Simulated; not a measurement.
System: antifluorite Na2Te. Method: HSE06-D3(BJ) (PAW).

Settings: plane-wave cutoff 460 eV, 6×6×6 k mesh, Fermi–Dirac smearing 0.01 eV, scalar-relativistic PAW data made under PBE.

Cell (relaxed at this level):

Space group Fm-3m (No. 225); a = b = c = 7.0755 Å, α = β = γ = 90.00°

```json
[
 {"atom": "Na", "site": "8c", "symmetry": "-43m", "x": "0.2500", "y": "0.2500", "z": "0.2500"},
 {"atom": "Te", "site": "4a", "symmetry": "m-3m", "x": "0.0000", "y": "0.0000", "z": "0.0000"}
]
```
(The calculation used a cell of 3 atoms; values per cell refer to that cell.)

**Question.** Give the computed bulk modulus B0, band gap and pressure derivative B′ of the bulk modulus.

**Answer.** 
bulk modulus B0: 24.8 GPa
band gap: 3.14 eV (on the SCF k mesh)
pressure derivative B′ of the bulk modulus: 4.4

Note: the volume lies 9 % below that of the published cell.

Spin–orbit coupling is not included; with these elements it can move the gap by several tenths of an eV or more.

The program is a quantum-chemistry and plane-wave code.
